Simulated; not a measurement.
Start of a relaxation of (GaAs)7/(HgS)7 zinc blende (110) superlattice on GaAs (HgS held in this type, which need not be the stable form) (the substrate's cell is 0.1 % off cubic on its mesh, so the two in-plane strains differ):

```xyz
28
Lattice="4.0642 0.0000 0.0000 0.0000 5.7418 0.0000 0.0000 0.0000 29.5426" Properties=species:S:1:pos:R:3 pbc="T T T"
Ga     0.0000     0.0000     0.0000
As     2.0321     1.4354     0.0000
Ga     2.0321     2.8709     2.0321
As     0.0000     4.3063     2.0321
Ga     0.0000     0.0000     4.0642
As     2.0321     1.4354     4.0642
Ga     2.0321     2.8709     6.0963
As     0.0000     4.3063     6.0963
Ga     0.0000     0.0000     8.1283
As     2.0321     1.4354     8.1283
Ga     2.0321     2.8709    10.1604
As     0.0000     4.3063    10.1604
Ga     0.0000     0.0000    12.1925
As     2.0321     1.4354    12.1925
Hg     2.0321     2.8709    14.3027
S      0.0000     4.3063    14.3027
Hg     0.0000     0.0000    16.4910
S      2.0321     1.4354    16.4910
Hg     2.0321     2.8709    18.6793
S      0.0000     4.3063    18.6793
Hg     0.0000     0.0000    20.8676
S      2.0321     1.4354    20.8676
Hg     2.0321     2.8709    23.0558
S      0.0000     4.3063    23.0558
Hg     0.0000     0.0000    25.2441
S      2.0321     1.4354    25.2441
Hg     2.0321     2.8709    27.4324
S      0.0000     4.3063    27.4324
```

Computed with PBE (plane waves to 420 eV, PAW). Spin–orbit coupling is left out. Its k-point mesh 8×6×1, Fermi–Dirac width 0.01 eV.

Held fixed: cell quantities a, b, angles; free forces relaxed under 0.02 eV/Å.

### Question
What does it relax into, and how much energy is released?

### Answer
The energy falls by 0.642 eV, and the end has space group Pmm2, which the start had and the run cannot lower.

```xyz
28
Lattice="4.0642 0.0000 0.0000 0.0000 5.7418 0.0000 0.0000 0.0000 29.6096" Properties=species:S:1:pos:R:3 pbc="T T T"
Ga     0.0000    -0.1320    -0.0140
As     2.0321     1.2579     0.0757
Ga     2.0321     2.6966     2.0741
As     0.0000     4.1294     2.0113
Ga     0.0000    -0.1780     4.0594
As     2.0321     1.2600     4.0909
Ga     2.0321     2.6951     6.1101
As     0.0000     4.1351     6.1101
Ga     0.0000    -0.1780     8.1608
As     2.0321     1.2600     8.1292
Ga     2.0321     2.6966    10.1461
As     0.0000     4.1294    10.2089
Ga     0.0000    -0.1320    12.2341
As     2.0321     1.2579    12.1445
Hg     2.0321     2.8357    14.1655
S      0.0000     4.5035    14.2899
Hg     0.0000     0.1745    16.5094
S      2.0321     1.7191    16.5113
Hg     2.0321     2.9997    18.7290
S      0.0000     4.5662    18.6961
Hg     0.0000     0.1095    20.9149
S      2.0321     1.6834    20.9149
Hg     2.0321     2.9997    23.1008
S      0.0000     4.5662    23.1337
Hg     0.0000     0.1745    25.3204
S      2.0321     1.7191    25.3185
Hg     2.0321     2.8357    27.6643
S      0.0000     4.5035    27.5399
```
